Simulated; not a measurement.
Take BaSnO$_{3}$ in the cubic perovskite structure (space group Pm-3m, No. 221; a = 4.122 Å) as the base. Axes: x, y, z lie along the cube axes.

Modification: a pure shear with ε_xz = ε_zx = -0.0330, atoms relaxed at fixed cell.

Levels (PAW, earlier PAW set): PBEsol (420 eV, spin-orbit coupling left out); HSE06 (420 eV, no spin-orbit coupling).

The geometry is relaxed with PBEsol.

| Quantity | Value |
|---|---|
| PBEsol lowest conduction level above the VBM at special points | Γ 0.72 eV; T 4.59 eV; A₀ 4.62 eV |

With HSE06 at the same geometry, the lowest conduction level above the VBM at special points becomes Γ 2.44 eV; T 6.33 eV; A₀ 6.36 eV (PBEsol: Γ 0.72 eV; T 4.59 eV; A₀ 4.62 eV).

Single points use the geometry relaxed with PBEsol. HSE06 gaps are upper bounds (no full band path). The levels and masses belong to the bands next to the band gap. The cells carry an imposed strain or load. No phonon test of stability was made. k-point labels follow each cell's own Brillouin zone.
